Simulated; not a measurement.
## NiAs-type CoSb: bulk modulus B0 by level of theory

No measured value is used here.

```tsv
level (code)	value (GPa)	cell (Å³/atom)
LDA	163	15.79
PBE	133	16.93
PBE+SOC	132	16.94
PBEsol	152	16.21
r²SCAN	[?]	16.53
```

Task: Complete the blanks.

Result: 
- r²SCAN, value (GPa): 145

The crystal itself was run without spin with LDA, PBE, PBEsol, r²SCAN; a magnetic state was not tried in these runs. Each level is taken at its own relaxed cell. Cutoffs differ between the levels. The program's density-functional and Hartree–Fock values are scalar-relativistic unless marked +SOC, with PAW data made under PBE.
